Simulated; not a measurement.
Consider HfN in the rock salt structure (space group Fm-3m, No. 225).

```cif
data_Hf4N4
_chemical_formula_sum 'N4 Hf4'
_space_group_name_H-M_alt 'Fm-3m'
_space_group_IT_number 225
_space_group_name_Hall '-F 4 2 3'
_cell_length_a 4.52593
_cell_length_b 4.52593
_cell_length_c 4.52593
_cell_angle_alpha 90.000
_cell_angle_beta 90.000
_cell_angle_gamma 90.000
loop_
_atom_site_label
_atom_site_type_symbol
_atom_site_symmetry_multiplicity
_atom_site_Wyckoff_symbol
_atom_site_fract_x
_atom_site_fract_y
_atom_site_fract_z
_atom_site_occupancy
N1 N 4 a 0.00000 0.00000 0.00000 1
Hf1 Hf 4 b 0.50000 0.50000 0.50000 1
```
(The calculation used a cell of 2 atoms; values per cell refer to that cell.)

The values are results of r2SCAN/PAW, spin-orbit coupling left out, earlier PAW set, not measurements.

Before the change:

The largest site moment comes out as 0.00 μB and the density comes out as 13.79 g/cm³.

Perturbation: every Hf is replaced by V, then cell and atoms are relaxed.

Q: What does the calculation give for the largest site moment after the change?

A: The largest site moment goes from zero to 0.30 μB.

Q: Estimate the effect on the density.

A: The density drops by 7.55 g/cm³ to 6.24 g/cm³.

Other magnetic orders, which the real material may have, were not ruled out. Stability against distortions was not tested. Starting moments died away, wholly or in part, for Hf → V; another magnetic solution may exist. Spin-polarised in the final run: VN; the other runs are not. An odd electron count without spin: HfN.
